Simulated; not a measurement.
```
CELL_PARAMETERS angstrom
     11.00000     0.00000     0.00000
      0.00000    11.00000     0.00000
      0.00000     0.00000     3.34311
ATOMIC_POSITIONS crystal
  Li 0.50000 0.50000 0.00000
  H  0.50000 0.50000 0.50000
```

Levels: PBE+D3(BJ) (plane waves to 420 eV, PAW); r2SCAN (plane waves to 500 eV, PAW); HSE06. Unmarked values and the geometry are of the first. Mesh 1×1×64. No spin polarisation. It repeats along c; a and b span vacuum. A hypothetical model. Symmetry and one short period hold its shape; lower forms weren't sought. Pairing along the axis, which can change the gap, is among the distortions not tried. HSE06 ran on a 1×1×6 mesh and at PBE's edge points. Buckling under compression is shut out by symmetry and the short period.

Question: Give the properties of this body.

Answer: 
| Property | Result |
|---|---|
| PBE gap | 5.00 eV, indirect, from the zone edge to Γ |
| electron mass along the axis (PBE) | 1.0 mₑ |
| valence and conduction edges under the vacuum level (PBE) | 5.74 and 0.74 eV |
| r2SCAN gap at this geometry | 5.81 eV |
| HSE06 gap at this geometry | 6.04 eV |
| axial stiffness dF/dε | 11 nN |
